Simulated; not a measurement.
A computed series for CsPbI3: pressure series

Consider CsPbI3 in the cubic perovskite structure (space group Pm-3m, No. 221; a = 6.390 Å).

Cell and atoms are relaxed at each pressure.

The values are results of PBE (plane waves to 420 eV, PAW, without spin-orbit coupling), not measurements.

Computed cases, in order: pressure −2 GPa; pressure −1 GPa; 0 GPa (base); pressure 1.8 GPa; pressure 4.2 GPa; pressure 18 GPa; pressure 30 GPa; pressure 45 GPa; pressure 60 GPa.

Problem. Between which two neighbouring cases does the band gap open or close?

Solution. Between pressure 4.2 GPa (0.80 eV) and pressure 18 GPa (zero). The whole series: pressure −2 GPa: 1.84 eV; pressure −1 GPa: 1.68 eV; 0 GPa (base): 1.48 eV; pressure 1.8 GPa: 1.16 eV; pressure 4.2 GPa: 0.80 eV; pressure 18 GPa: zero; pressure 30 GPa: zero; pressure 45 GPa: zero; pressure 60 GPa: zero.

A case with no gap was solved on a k-mesh chosen for an insulator, which is coarse for it. Spin-orbit coupling, missing from the scalar runs, can matter with I and Pb. Load acts through the strain it causes; cell and atoms are relaxed under it. Stability against distortions was not tested. Competing high-pressure phases were not computed. The final runs are not spin-polarised. Many cubic perovskites are stable only at high temperature; tilts and polar distortions were not tested. This is not the structure that CsPbI3 has at room temperature and ambient pressure. The zero or small gap of CsPbI3 under pressure 18 GPa, CsPbI3 under pressure 30 GPa, CsPbI3 under pressure 45 GPa and CsPbI3 under pressure 60 GPa can change with the level of theory.

The program is a quantum-chemistry and plane-wave code.
